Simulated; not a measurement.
Amorphous cells of N, Si: the gap between the highest filled and lowest empty level at the zone centre, by PBE and by a single point of HSE06 on the same geometry (PBE, scalar-relativistic without spin-orbit coupling (plane waves to 420 eV, PAW); exact exchange cut at the cells' faces). The networks come from melt-quench runs on the CHGNet potential at compositions and starting densities chosen by hand, with anions pushed apart in the CHGNet dynamics, and DFT then relaxed them. The cells are small and were quenched far faster than real films, so single cells scatter. Defect or tail levels can set these gaps. The rows are the first to finish with both values and no moments.

| cell | PBE gap x (eV) | HSE06 gap y (eV) |
|---|---|---|
| A (Si48N60, 2.80 g/cm3) | 0.69 | 1.54 |
| B (Si30N40, 2.74 g/cm3) | 0.71 | 1.75 |
| C (Si34N36, 2.95 g/cm3) | 1.02 | 1.75 |
| D (Si33N40, 2.94 g/cm3) | 1.88 | withheld |
| E (Si30N40, 2.76 g/cm3) | 2.29 | 3.61 |
| F (Si36N48, 2.81 g/cm3) | 2.45 | 3.75 |
| G (Si30N40, 3.03 g/cm3) | 2.99 | 4.37 |

Task: Fit a straight line through the 6 full rows and predict the withheld value for D (Si33N40, 2.94 g/cm3).

Result: Means: x = 1.692, y = 2.795. Slope = Σ(Δx Δy) / Σ(Δx²) = 6.242 / 5.037 = 1.24; the r.m.s. residual is 0.117. Prediction: 2.795 + 1.24 × (1.88 − 1.692) = 3.03. The run gave 2.86, 0.17 below the line.
